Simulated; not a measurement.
Below is the relaxed structure of a cell with a dislocation dipole in SiC (wurtzite, 2H).

```xyz
192
Lattice="32.132 0.000 0.000 16.066 20.297 -1.546 0.000 0.000 3.092" Properties=species:S:1:pos:R:3 pbc="T T T"
Si    32.120     0.012     0.032
C      1.771     0.645     0.094
Si    33.909     2.548     0.130
C     32.125     3.176     0.098
Si     2.663     0.015     1.640
C      4.448     0.639     1.752
Si     4.455     2.545     1.766
C      2.672     3.178     1.691
Si     5.343     0.005     0.218
C      7.129     0.629     0.382
Si     7.134     2.538     0.349
C      5.352     3.175     0.238
Si     8.025    -0.007     1.958
C      9.809     0.632     2.055
Si     9.812     2.539     2.002
C      8.029     3.171     1.909
Si     5.355     5.083     0.257
C      7.139     5.715     0.365
Si     7.145     7.624     0.357
C     37.493     8.255     0.205
Si     8.032     5.079     1.926
C      9.817     5.709     2.012
Si     9.826     7.615     2.036
C      8.044     8.257     1.933
Si    10.705     0.002     0.536
C     12.487     0.637     0.575
Si    12.490     2.542     0.520
C     10.706     3.170     0.464
Si    13.381     0.007     2.140
C     15.162     0.641     2.128
Si    15.166     2.545     2.079
C     13.383     3.172     2.066
Si    10.710     5.077     0.475
C     12.495     5.705     0.522
Si    12.504     7.610     0.565
C     10.723     8.242     0.516
Si    13.387     5.076     2.069
C     15.172     5.708     2.072
Si    15.178     7.612     2.125
C     13.397     8.241     2.128
Si    10.726    10.144     0.632
C     12.507    10.776     0.710
Si    12.540    12.680     0.893
C     10.780    13.320     0.871
Si    13.398    10.145     2.242
C     15.175    10.782     2.264
Si    15.201    12.686     2.455
C     13.432    13.322     2.479
Si    16.054     0.012     0.591
C     17.837     0.645     0.529
Si    17.843     2.548     0.493
C     16.059     3.176     0.525
Si    18.728     0.015     2.075
C     20.514     0.639     1.962
Si    20.521     2.545     1.949
C     18.738     3.178     2.024
Si    16.064     5.080     0.520
C     17.848     5.712     0.479
Si    17.853     7.616     0.535
C     16.070     8.244     0.588
Si    18.741     5.083     2.011
C     20.526     5.716     1.930
Si    20.530     7.622     1.977
C     18.746     8.249     2.079
Si    16.066    10.149     0.692
C     17.842    10.789     0.656
Si    17.868    12.691     0.870
C     16.095    13.326     0.939
Si    18.738    10.155     2.162
C     20.512    10.798     2.043
Si    20.541    12.699     2.281
C     18.769    13.334     2.438
Si    16.058    15.228    -1.877
C     17.821    15.868    -1.794
Si    17.825    17.772    -1.611
C     16.049    18.406    -1.630
Si    18.722    15.231    -0.274
C     20.477    15.867    -0.091
Si    20.492    17.769     0.070
C     18.719    18.412    -0.021
Si    21.408     0.005     0.405
C     23.195     0.629     0.240
Si    23.200     2.538     0.274
C     21.417     3.175     0.384
Si    24.091    -0.007     1.757
C     25.874     0.632     1.660
Si    25.878     2.539     1.713
C     24.095     3.171     1.805
Si    21.421     5.083     0.366
C     23.205     5.715     0.257
Si    23.211     7.624     0.266
C     21.427     8.255     0.418
Si    24.098     5.079     1.788
C     25.883     5.709     1.702
Si    25.891     7.615     1.678
C     24.109     8.257     1.782
Si    21.423    10.163     0.435
C     23.201    10.792     0.158
Si    23.215    12.698     0.133
C     21.482    13.338     0.745
Si    24.112    10.165     1.689
C     25.899    10.776     1.534
Si    25.942    12.680     1.362
C     24.206    13.352     1.511
Si    21.424    15.227    -1.649
C     23.147    15.859    -0.915
Si    23.175    17.753    -1.109
C     21.405    18.399    -1.416
Si    24.139    15.192     0.809
C     25.892    15.860     0.848
Si    25.874    17.761     0.627
C     24.091    18.379     0.452
Si    26.771     0.002     0.087
C     28.553     0.637     0.047
Si    28.556     2.542     0.103
C     26.772     3.170     0.159
Si    29.446     0.007     1.575
C     31.228     0.641     1.587
Si    31.232     2.545     1.636
C     29.448     3.172     1.649
Si    26.775     5.077     0.148
C     28.561     5.705     0.101
Si    28.570     7.610     0.058
C     26.789     8.242     0.107
Si    29.453     5.076     1.646
C     31.238     5.708     1.642
Si    31.244     7.612     1.590
C     29.463     8.241     1.587
Si    26.792    10.144    -0.010
C     28.573    10.776    -0.088
Si    28.606    12.680    -0.270
C     26.846    13.320    -0.248
Si    29.464    10.145     1.473
C     31.241    10.782     1.451
Si    31.267    12.686     1.260
C     29.498    13.322     1.236
Si    26.800    15.209    -0.623
C     28.563    15.861    -0.629
Si    28.553    17.765    -0.828
C     26.772    18.392    -0.923
Si    29.461    15.222     0.961
C     31.227    15.865     0.921
Si    31.224    17.769     0.736
C     29.445    18.399     0.700
Si    32.129     5.080     0.103
C     33.914     5.712     0.144
Si    33.919     7.616     0.088
C     32.136     8.244     0.035
Si    34.807     5.083     1.703
C     36.592     5.716     1.785
Si    36.596     7.622     1.738
C     34.812     8.249     1.635
Si    32.132    10.149    -0.069
C     33.908    10.789    -0.033
Si    33.934    12.691    -0.247
C     32.161    13.326    -0.316
Si    34.804    10.155     1.553
C     36.578    10.798     1.672
Si    36.607    12.699     1.434
C     34.835    13.334     1.277
Si    32.124    15.228    -0.593
C     33.887    15.868    -0.675
Si    33.891    17.772    -0.859
C     32.115    18.406    -0.839
Si    34.788    15.231     0.897
C     36.542    15.867     0.714
Si    36.558    17.769     0.553
C     34.785    18.412     0.644
Si    37.488    10.163     0.188
C     39.267    10.792     0.465
Si    39.281    12.698     0.490
C     37.548    13.338    -0.122
Si    40.178    10.165     2.025
C      9.833    10.776     2.181
Si    42.008    12.680     2.352
C     40.272    13.352     2.203
Si    37.490    15.227    -0.820
C     39.213    15.859    -1.554
Si    39.241    17.753    -1.360
C     37.470    18.399    -1.053
Si    40.205    15.192    -0.186
C     41.958    15.860    -0.225
Si    41.940    17.761    -0.005
C     40.157    18.379     0.171
Si    42.866    15.209    -1.846
C     44.629    15.861    -1.840
Si    44.619    17.765    -1.641
C     42.838    18.392    -1.546
Si    13.395    15.222    -0.338
C     15.162    15.865    -0.298
Si    15.158    17.769    -0.113
C     45.511    18.399    -0.077
```

k-points: Γ-centred 1×1×7 mesh; occupations: Fermi-Dirac, 0.050 eV; spin polarisation not allowed. Scalar-relativistic, no spin-orbit coupling.

Problem. What energy per length of line does PBE give over the perfect cell, and how are the core atoms bonded?

Solution. 
- energy over the perfect cell per length of line (core and elastic energy of this array) = 2.062 eV/Å
- number of neighbours within 2.256 Å = 4 for 192 atoms
- mean C-Si distance (least to greatest) = 1.901 Å (1.816 to 2.098)
- Kohn-Sham gap of the cell on its k-mesh = 1.98 eV
- weight of the highest filled level on the atoms near the cores = 0.44
- weight of the lowest empty level on the atoms near the cores = 0.77
